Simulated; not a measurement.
KNbO3 under a change: Nb → Ta

The parent structure is KNbO3 in the cubic perovskite structure (space group Pm-3m, No. 221; a = 3.996 Å).

Modification: every Nb is replaced by Ta; the structure is relaxed again.

Method: r2SCAN, PAW, cutoff 500 eV, scalar-relativistic without spin-orbit coupling, earlier PAW set. Settings: 8×8×8 k-points, 0.05 eV Fermi–Dirac smearing.

The volume per atom falls by 0.067 Å³ (12.76 Å³ → 12.70 Å³) and the density goes up by 2.33 g/cm³ to 7.01 g/cm³. The lattice parameter a drops by 0.007 Å (3.996 Å → 3.989 Å) and the shortest interatomic distance drops by 0.0035 Å, from 1.998 Å to 1.995 Å. The band gap rises by 0.69 eV (1.95 eV → 2.64 eV) and the gap character remains indirect, R → Γ. The smallest direct gap grows by 0.665 eV (2.63 eV → 3.30 eV) and the width of the top valence band remains 1.10 eV.

Final structure:

```
CELL_PARAMETERS angstrom
      3.98929     0.00000     0.00000
      0.00000     3.98929     0.00000
      0.00000     0.00000     3.98929
ATOMIC_POSITIONS crystal
  K  0.00000 0.00000 0.00000
  Ta 0.50000 0.50000 0.50000
  O  0.00000 0.50000 0.50000
  O  0.50000 0.50000 0.00000
  O  0.50000 0.00000 0.50000
```

With Ta present, leaving out spin-orbit coupling can change the band edges. No phonon test of stability was made. Many cubic perovskites are stable only at high temperature; tilts and polar distortions were not tested. This is not the structure that KNbO3 has at room temperature and ambient pressure.
